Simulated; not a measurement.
Si (Fd-3m), the program with PBEsol with spin-orbit coupling, rigid bands: band gap 0.45 eV, N_c = 3.01e19 cm⁻³ and N_v = 2.16e19 cm⁻³ at 300 K, conductivity masses of 0.283 mₑ (electrons) and 0.355 mₑ (holes). Take k_BT = 0.02585 eV.

Problem. What thermal injection velocity √(2k_BT/πm) limits a ballistic channel?

Solution. 1.01e7 cm/s for electrons and 9.03e6 cm/s for holes, a ratio of √(m_h/m_e) = 1.12, for dilute carriers.

Problem. Find the intrinsic carrier density and the intrinsic Fermi level.

Solution. n_i = √(N_c N_v) exp(−E_g/2k_BT) = 2.55e19 × exp(−8.70) = 4.2e15 cm⁻³. The level lies (k_BT/2) ln(N_v/N_c) = -4 meV from mid-gap (positive towards the conduction band). Each 0.1 eV added to the gap lowers n_i by a factor of 6.9.

Problem. A film of it is 8 nm thick. Estimate the confinement energies in an infinite well.

Solution. ħ²π²/(2m t²) = 0.376 eV·nm²/(m/mₑ × t²) gives 20.8 meV for electrons and 16.6 meV for holes, so the gap would widen to about 0.49 eV. Finite barriers and nonparabolic bands lower this, and with several valleys or bands the heaviest mass along the normal sets the lowest level, not this average.

Rigid, parabolic bands with the computed gap, which PBEsol puts far below silicon's measured one, so real silicon's n_i is orders of magnitude lower; masses take one relaxation time for all states.
